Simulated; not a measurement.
In a bare Pt wire along [110], 7 atoms a period, spin-degenerate bands cross the Fermi level 11 times between Γ and the zone edge.

Level of theory: PBE (plane waves to 420 eV, PAW). Mesh 1×1×22. No spin polarisation, so a magnetic state wasn't tested. Isolated but for its images some 11 Å away. An idealised model, cut from the bulk lattice. Only distortions within the start's symmetry and period were free. Values not marked SOC lack spin–orbit coupling.

Task: What are the conductance and the two-terminal resistance of a perfect, endless piece?

Result: Each crossing on the half of the zone with k > 0 has a partner at −k, so it gives one mode in each direction. Counting spin there are 22 modes, each carrying e²/h = 38.74 μS. G = 22 × 38.74 = 852.3 μS and R = 1/G = 1.17 kΩ, whatever the length. Scattering by phonons, roughness and contacts can only raise R.
